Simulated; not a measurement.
A working input for the (101) slab of Pt (cut from a parent of space group no. 225; 16 atoms in the cell) (DFT, revPBE, plane waves, PAW files made with PBE):

Input:
```yaml
crystal:
  lattice:
    - [4.020041, 0.000000, 0.000000]
    - [0.000000, 5.685197, 0.000000]
    - [0.000000, 0.000000, 21.758800]
  atoms:
    - { symbol: Pt, position: [0.000000, 0.625000, 0.339826] }
    - { symbol: Pt, position: [0.500000, 0.375000, 0.275751] }
    - { symbol: Pt, position: [0.000000, 0.125000, 0.339826] }
    - { symbol: Pt, position: [0.500000, 0.875000, 0.275751] }
    - { symbol: Pt, position: [0.000000, 0.125000, 0.467967] }
    - { symbol: Pt, position: [0.500000, 0.875000, 0.403896] }
    - { symbol: Pt, position: [0.000000, 0.625000, 0.467967] }
    - { symbol: Pt, position: [0.500000, 0.375000, 0.403896] }
    - { symbol: Pt, position: [0.000000, 0.625000, 0.596108] }
    - { symbol: Pt, position: [0.500000, 0.375000, 0.532038] }
    - { symbol: Pt, position: [0.000000, 0.125000, 0.596108] }
    - { symbol: Pt, position: [0.500000, 0.875000, 0.532038] }
    - { symbol: Pt, position: [0.000000, 0.125000, 0.724249] }
    - { symbol: Pt, position: [0.500000, 0.875000, 0.660179] }
    - { symbol: Pt, position: [0.000000, 0.625000, 0.724249] }
    - { symbol: Pt, position: [0.500000, 0.375000, 0.660179] }
basis:
  ecutwfc: 420.0
kpoints:
  mp_grid: { grid: [5, 3, 1] }
hamiltonian:
  xc: revpbe
  pseudopotentials: { paw: { folder: ./paw }, kind: paw }
scf:
  occupations: { method: cold, width: 0.136 }
output:
  forces: true
  eigenvalues: true
  stress: true
```

The run converged in 14 iterations: free energy E − TS (on the zero of these files) -200548.1881 eV; Fermi level (on the code's own zero) 8.59 eV; pressure averaged over the cell with its vacuum -3.83 GPa; largest force (vector length) 0.929 eV/Å. Each of these slips is then made, one at a time:

(1)
```diff
-kpoints:
-  mp_grid: { grid: [5, 3, 1] }
```

(2)
```diff
-  mp_grid: { grid: [5, 3, 1] }
+  kgrid: { grid: [5, 3, 1] }
```

Problem. What happens in each case?

Solution. 
(1) No k-points given. The program stopped before any SCF iteration, with the message: Error: YAML parse error: missing field `kpoints`.

(2) A keyword that the program does not know. The program stopped before any SCF iteration.
```
Error: YAML parse error: error: line 26 column 3: unknown field `kgrid`, expected one of mp_grid, list, band_path, initial_grid, further_shifts
  --> <input>:26:3
   |
24 |   ecutwfc: 420.0
25 | kpoints:
26 |   kgrid: { grid: [5, 3, 1] }
   |   ^ unknown field `kgrid`, expected one of mp_grid, list, band_path, initial_grid, further_shifts
27 | hami [...]
```

The starting cell comes from a database of computed structures (which also holds hypothetical and non-ambient phases and stackings), without a prior relaxation at this level. The slab is cut from that crystal, and its faces are unrelaxed. Its lattice was rescaled in the plane by a random factor within 2.5 % of one. Spin polarisation is off. Without a gap this mesh is coarse (it stands for a supercell whose shortest in-plane vector is 17 Å).

Left out of this page: 1 run of the series unsound by tests on forces, stress, charge or solver warnings; 3 runs of the series outside the window shown, repeating another row's setting, or not comparable.
